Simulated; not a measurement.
Band-edge transport in monolayers: monolayer GeSe under several functionals (unnamed code without spin-orbit coupling). The PBE cell:

```
CELL_PARAMETERS angstrom
      3.97348     0.00000     0.00000
      0.00000     4.27926     0.00000
      0.00000     0.00000    18.83059
ATOMIC_POSITIONS crystal
  Ge 0.75000 0.89407 0.56429
  Ge 0.25000 0.39407 0.43571
  Se 0.25000 0.48053 0.56912
  Se 0.75000 0.98053 0.43088
```

```json
[
 {"Functional": "PBE", "cell relaxed with": "PBE", "band gap": "1.15 eV", "electron conductivity mass": "0.199 mₑ", "hole conductivity mass": "0.21 mₑ"},
 {"Functional": "HSE06", "cell relaxed with": "PBE", "band gap": "[?]", "electron conductivity mass": "[?]", "hole conductivity mass": "[?]"}
]
```

Q: Given the cheaper levels, estimate the HSE06 row.

A: 
- HSE06, band gap: 1.57 eV
- HSE06, electron conductivity mass: 0.178 mₑ
- HSE06, hole conductivity mass: 0.186 mₑ

For the band gap, PBE gives 1.15 eV and HSE06 1.57 eV: PBE lies 27 % below.

Masses are for dilute carriers at 300 K, harmonic means over directions unless an axis is named. Spin-orbit coupling is left out.
